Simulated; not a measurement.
W2C: biaxial strain −1.35 %, plane normal [001], relaxed out of plane

The parent structure is W2C (space group P-3m1, No. 164; a = 3.042 Å, c = 4.647 Å). Axes: x lies along a and z along c of the hexagonal cell.

Perturbation: compressive biaxial strain of 1.35 % in the plane normal to [001], as in epitaxy on a mismatched substrate; the out-of-plane cell vector and the atoms relax.

Calculations: r2SCAN+rVV10/PAW, no spin-orbit coupling. k-mesh 18×18×10 (Γ-centred); smearing 0.05 eV (Fermi–Dirac).

The volume per atom decreases by 0.165 Å³ (12.41 Å³ → 12.25 Å³) and the shortest interatomic distance shrinks by 0.37 pm to 211.4 pm. The pressure (mean of the normal stresses, compression positive) goes from zero to 3.7 GPa and the band gap stays zero. The out-of-plane strain comes out as +1.39 % (rough) and the mean in-plane stress (compression positive) is +5.6 GPa (rough).

Without a gap, meshes like the base's 18×18×10 leave anisotropic stresses uncertain by several tenths of a GPa, and small strain energies with them. No phonon test of stability was made. The final runs are not spin-polarised.
